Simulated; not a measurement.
```
PbSe
1.0
    0.00000     3.02608     3.02608
    3.02608     0.00000     3.02608
    3.02608     3.02608     0.00000
Se Pb
1 1
Direct
  0.00000   0.00000   0.00000
  0.50000   0.50000   0.50000
```

A single point on PbSe with a change (P = 4.5 GPa), its geometry relaxed at that pressure with scalar-relativistic PBE, without spin-orbit coupling.

The results come from PBE with spin-orbit coupling, at that fixed geometry. Settings: 9×9×9 k-points, 0.05 eV Fermi–Dirac smearing.

Task: Predict the pressure and width of the top valence band.

Result: The pressure comes out as 4.04 GPa and the width of the top valence band comes out as 2.99 eV.

Some levels are single points on a geometry relaxed with another level. Relaxations can't break the symmetry they start with, and stability was not tested.
